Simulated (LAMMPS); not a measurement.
An MD run on a wire of Ge (diamond structure), 30 Å across along [110] of the conventional cell, 2976 atoms, pulled at 1e+09 /s and 300 K to an engineering strain of 0.35.

Level of theory: classical MD, pair style tersoff, file SiCGe.tersoff (SiCGe.tersoff-Si(D)-Ge) (LAMMPS).

**Question.** What does the simulation give for the strain at the first drop, the largest stress, the stress at the first drop?

**Answer.** strain at the first drop: 0.32; largest stress: 21 GPa; stress at the first drop: 21 GPa.

Caution: the potential's cutoff function between first and second neighbours stiffens stretched bonds, which raises strength and failure strain.
